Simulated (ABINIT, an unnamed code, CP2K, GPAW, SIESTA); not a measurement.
Code comparison for MgTl (Pm-3m, 2 atoms in the cell)

Self-consistent single point.

```yaml
crystal:
  lattice:
    - [3.63780, 0.00000, 0.00000]
    - [0.00000, 3.63780, 0.00000]
    - [0.00000, 0.00000, 3.63780]
  atoms:
    - { symbol: Mg, position: [0.00000, 0.00000, 0.00000] }
    - { symbol: Tl, position: [0.50000, 0.50000, 0.50000] }
```

Shared settings, as the unnamed code writes them: kpoints.mp_grid.grid = 7 7 7; scf.occupations.method = gaussian; scf.occupations.width = 0.272 eV. Potentials and cutoffs stand in the table.

```tsv
code	model	pressure (GPa)	cutoff
GPAW	LDA (Perdew-Wang 92), GPAW PAW datasets LDA (gpaw-data 1.0.1)	-2.92	800 eV
CP2K	LDA (Pade form), GPW, DZVP-MOLOPT-SR-GTH basis, GTH-PADE potentials (GTH_POTENTIALS)	-0.87	grid 1000 Ry
SIESTA	LDA PW92, numerical atomic orbitals DZP, PseudoDojo LDA standard norm-conserving potentials (rewritten from UPF to PSML)	0.32	grid 300 Ry
unnamed code	LDA (PW92), default PAW files made with PBE	-2.68	default
ABINIT	LDA (PW92), norm-conserving pseudopotentials (PseudoDojo nc-sr-04 LDA standard)	-2.65	1143 eV
```

On the unnamed code's run: spin-orbit coupling is off.

The spread over the programs that give each value: pressure within 3.24 GPa.

CP2K and SIESTA use small atom-centred bases, whose incompleteness enters pressures, forces and empty levels differently from a plane-wave cutoff. The unnamed code's pressure is given at a fixed set of plane waves, as the other plane-wave codes print theirs. In the pressure, CP2K (by 1.82) and SIESTA (by 3.01) lie more than 1 GPa from the median of the plane-wave programs.

The starting cell comes from a database of computed structures (which also holds hypothetical and non-ambient phases and stackings), without a prior relaxation at this level.

Left out of this page: Elk and FLEUR (not drawn, or without a comparable value).

Keys are those of the unnamed code.
